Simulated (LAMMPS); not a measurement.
Symmetric tilt boundaries about [111] in Pd (fcc) at 0 K, each the lowest of many starting structures.

Model: classical force field (static), pair style eam, the elements' _u3.eam files (universal-3 set of Foiles, Baskes and Daw) (LAMMPS).

```csv
rotation (°),energy,Σ,excess volume,plane
13.2,0.559 J/m²,57,0.14 Å,(7-81)
21.8,0.776 J/m²,21,0.19 Å,(21-3)
27.8,0.796 J/m²,13,0.13 Å,(52-7)
32.2,0.827 J/m²,39,0.19 Å,(5-72)
38.2,0.804 J/m²,7,0.17 Å,(2-31)
```

Caution (row 27.8): the lowest energy was reached by under three starts, so a lower structure may have been missed.
